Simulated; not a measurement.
This concerns the surface energy of the Pt(111) slab, the mean of its two faces. Reaction: 15 Pt (fcc) → cell A.

Cell A: a slab of Pt (fcc, Fm-3m) cut along (111), 15 atoms, hexagonal cell of 4.86 Å (20.5 Å²), symmetry P-3m1, 9.2 Å thick under 16 Å of vacuum, in-plane vectors held at the crystal's; planes from bottom to top: Pt3 × 5; all atoms within 0.5 Å of the crystal's sites, so no reconstruction; spin state with PBE: run without spin, k-point mesh 11×11×1.
```
CELL_PARAMETERS angstrom
      4.86469     0.00000     0.00000
      2.43235     4.21295     0.00000
      0.00000     0.00000    25.17295
ATOMIC_POSITIONS crystal
  Pt 0.00000 0.33333 0.31807
  Pt 0.00000 0.00000 0.40981
  Pt 0.33333 0.00000 0.50000
  Pt 0.00000 0.33333 0.59019
  Pt 0.00000 0.00000 0.68193
  Pt 0.33333 0.66667 0.31807
  Pt 0.33333 0.33333 0.40981
  Pt 0.66667 0.33333 0.50000
  Pt 0.33333 0.66667 0.59019
  Pt 0.33333 0.33333 0.68193
  Pt 0.66667 0.00000 0.31807
  Pt 0.66667 0.66667 0.40981
  Pt 0.00000 0.66667 0.50000
  Pt 0.66667 0.00000 0.59019
  Pt 0.66667 0.66667 0.68193
```

Reference: Pt (fcc, Fm-3m), 3 atoms in the cell, a perfect crystal on lattice vectors that match the other cells', k-point mesh 11×11×20 on the run's own vectors.

Plane-wave PAW calculations with the program, its default PAW set, cutoff 420 eV, 500 eV for r2SCAN. The structures are at rest with PBE, within the held lattices; other levels are single points on them. Neutral cells; Fermi-Dirac smearing of at most 0.10 eV in the solids, energies taken to zero width. The lattices are those relaxed with PBE, so at other levels the solids can be strained, which adds to the spread. A dispersion term (D3(BJ), or D4 for r2SCAN) was computed beside these levels and is taken off wherever the name lacks it. Nuclei at rest; no vibrational terms. Cells are local rest points, mostly with their start's symmetry. The runs are scalar-relativistic, without spin-orbit coupling. No correction for cell size.

Task: Give the value at the level r2SCAN.

Result: 1.75 J/m², for 15 Pt (fcc) → cell A.

Task: List the value at the remaining levels and say how far they part.

Result: 
```json
[
 {"Level": "PBE+D3(BJ)", "value (J/m²)": "2.41", "less r2SCAN": "0.66"},
 {"Level": "r2SCAN+D4", "value (J/m²)": "2.05", "less r2SCAN": "0.30"}
]
```

The levels span 0.66 J/m², from r2SCAN (1.75) to PBE+D3(BJ) (2.41).
